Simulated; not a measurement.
Start of a relaxation of (CdSe)2/(MgSe)2 wurtzite (10-10) superlattice on CdSe (MgSe held in this type, which need not be the stable form):

```yaml
crystal:
  lattice:
    - [4.38321, 0.00000, 0.00000]
    - [0.00000, 7.15444, 0.00000]
    - [0.00000, 0.00000, 14.71582]
  atoms:
    - { symbol: Cd, position: [0.00000, 0.00000, 0.00000] }
    - { symbol: Se, position: [0.00000, 0.37600, 0.00000] }
    - { symbol: Cd, position: [0.50000, 0.50000, 0.08597] }
    - { symbol: Se, position: [0.50000, 0.87600, 0.08597] }
    - { symbol: Cd, position: [0.50000, 0.00000, 0.25792] }
    - { symbol: Se, position: [0.50000, 0.37600, 0.25792] }
    - { symbol: Cd, position: [0.00000, 0.50000, 0.34389] }
    - { symbol: Se, position: [0.00000, 0.87600, 0.34389] }
    - { symbol: Mg, position: [0.00000, 0.00000, 0.51056] }
    - { symbol: Se, position: [0.00000, 0.37600, 0.51056] }
    - { symbol: Mg, position: [0.50000, 0.50000, 0.59125] }
    - { symbol: Se, position: [0.50000, 0.87600, 0.59125] }
    - { symbol: Mg, position: [0.50000, 0.00000, 0.75264] }
    - { symbol: Se, position: [0.50000, 0.37600, 0.75264] }
    - { symbol: Mg, position: [0.00000, 0.50000, 0.83333] }
    - { symbol: Se, position: [0.00000, 0.87600, 0.83333] }
```

These are PBE (plane waves to 420 eV, PAW) values and carry that method's errors. No spin–orbit coupling. Its k-point mesh 6×4×2, Fermi–Dirac width 0.01 eV.

Held fixed: cell quantities a, b, angles; free forces relaxed under 0.02 eV/Å.

Task: What does it relax into, and how much energy is released?

Result: The energy falls by 0.077 eV, and the end has space group Pmc2_1, which the start had and the run cannot lower.

```yaml
crystal:
  lattice:
    - [4.38321, 0.00000, 0.00000]
    - [0.00000, 7.15444, 0.00000]
    - [0.00000, 0.00000, 14.69523]
  atoms:
    - { symbol: Cd, position: [0.00000, 0.00190, 0.99896] }
    - { symbol: Se, position: [0.00000, 0.37893, 0.99970] }
    - { symbol: Cd, position: [0.50000, 0.50234, 0.08616] }
    - { symbol: Se, position: [0.50000, 0.87867, 0.08562] }
    - { symbol: Cd, position: [0.50000, 0.00234, 0.25773] }
    - { symbol: Se, position: [0.50000, 0.37867, 0.25827] }
    - { symbol: Cd, position: [0.00000, 0.50190, 0.34493] }
    - { symbol: Se, position: [0.00000, 0.87893, 0.34419] }
    - { symbol: Mg, position: [0.00000, 0.00074, 0.51063] }
    - { symbol: Se, position: [0.00000, 0.36991, 0.51635] }
    - { symbol: Mg, position: [0.50000, 0.50073, 0.59153] }
    - { symbol: Se, position: [0.50000, 0.87079, 0.58658] }
    - { symbol: Mg, position: [0.50000, 0.00073, 0.75237] }
    - { symbol: Se, position: [0.50000, 0.37079, 0.75731] }
    - { symbol: Mg, position: [0.00000, 0.50074, 0.83327] }
    - { symbol: Se, position: [0.00000, 0.86991, 0.82755] }
```
